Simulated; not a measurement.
# Worked energetics: wurtzite AlN(10-10)

System: wurtzite AlN(10-10), 3 double layers in a 9.3 x 10.0 Å surface cell, sampled on 1x1x1. Calculation: PBE-D3(BJ) (plane waves to 420 eV, PAW). The slab states were run without spin polarisation. Saddle heights at 0 K without zero-point terms (NEB or saddle search) between ends relaxed from single starting guesses; cell and mesh not converged. The saddle order is not shown.

The reaction: C2H4 binds by two atoms to two surface sites (to an N site 1.8 Å from the first).

The adsorption energy of C2H4 at the start, against the free C2H4 and the surface before it arrives, is -0.82 eV.

Total energies of the cell in eV (only differences have meaning):

```csv
state,energy (eV)
start,-33827.707
top of the barrier,-33827.544
end,-33828.539
```

**Question.** Work out the barrier, the reaction energy, the back barrier, whether reaction or desorption wins, the rate at 373 K and the temperature at which it reaches one per second, for an assumed prefactor of 1e13 per second.

**Answer.** Barrier = -33827.544 - (-33827.707) = 0.16 eV. Reaction energy = -33828.539 - (-33827.707) = -0.83 eV. Back barrier = -33827.544 - (-33828.539) = 1.00 eV.
Against the free C2H4 and the slab the top lies at adsorption energy + barrier = -0.82 + 0.16 = -0.66 eV, below the separated reactants, so on energy alone an adsorbed molecule reacts more readily than it leaves.
With equal prefactors, reaction over desorption at 373 K = exp((0.82 - 0.16) / 0.0321) = about 10^8.9; desorption usually has the larger prefactor, which lowers this ratio.
With an assumed prefactor of 1e13 per second, the rate at 373 K (kT = 0.0321 eV) is 1e13 x exp(-0.16 / 0.0321) = about 10^10.8 per second, and it reaches one per second at T = 0.16 / (8.617e-5 x ln 1e13) = about 60 K.
